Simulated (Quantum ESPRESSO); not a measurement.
# A short convergence ladder for the (001) slab of HgI2 (cut from a parent of space group no. 137; 6 atoms in the cell)

```
CELL_PARAMETERS angstrom
      4.43809     0.00000     0.00000
      0.00000     4.43809     0.00000
      0.00000     0.00000    23.90472
ATOMIC_POSITIONS crystal
  Hg 0.00000 0.00000 0.36610
  Hg 0.50000 0.50000 0.63390
  I  0.50000 0.00000 0.70717
  I  0.50000 0.00000 0.43937
  I  0.00000 0.50000 0.29283
  I  0.00000 0.50000 0.56063
```

Base method: LDA (PW92), PseudoDojo standard norm-conserving (LDA) pseudopotentials (plane waves; Quantum ESPRESSO).

Base settings: ecutwfc = 70 Ry; occupations = smearing; smearing = fermi-dirac; degauss = 0.0036749 Ry; potentials = {Hg: Hg.upf, I: I.upf}; K_POINTS = automatic 3 3 1 0 0 0; conv_thr = 1e-11 Ry; mixing_beta = 0.5.

The count of work is k-points × plane waves × bands × iterations; it is no time. Core times come from one kind of shared machine, to one figure; runs under 30 s give none.

**The plane-wave cutoff**

The mesh stays at the base's, so the ladder's end is converged at best in this setting alone.

Only quantities that move along the ladder and can be compared are tabulated.

| ecutwfc | free energy less the last step's (meV/atom) | largest difference of a force vector from the last step's (eV/Å) | gap on the mesh (eV) | count of work / last | core time / last (rough) |
|---|---|---|---|---|---|
| 35 Ry | 1031.39 | 0.031 | 1.379 | 0.18 | 0.1 |
| 49 Ry | 59.25 | 0.003 | 1.350 | 0.29 | 0.3 |
| 70 Ry | 0.74 | 0.000 | 1.345 | 0.50 | 0.5 |
| 105 Ry | 0.00 | 0.000 | 1.345 | 1.0 | 1 |

Coarsest ecutwfc that holds the free energy within 2 meV/atom of the last step, with all finer ones: 70 Ry; the step before is off by 59 meV/atom.

Coarsest ecutwfc that holds the gap on the mesh within 0.01 eV of the last step, with all finer ones: 49 Ry, at 0.29 of the last step's count of work and about 0.3 of the last step's time; the step before is off by 0.034 eV.

Coarsest ecutwfc that holds the forces within 0.005 eV/Å of the last step, with all finer ones: 49 Ry, at 0.29 of the last step's count of work and about 0.3 of the last step's time; the step before is off by 0.031 eV/Å.

On the base run: the starting cell comes from a database of computed structures (which also holds hypothetical and non-ambient phases and stackings), without a prior relaxation at this level. The slab is cut from that crystal, and its faces are unrelaxed. Its lattice was rescaled by up to half a per cent. Spin-orbit coupling is off. Spin polarisation is off, though cut faces can carry moments; a gap of a slab can lie between surface states.
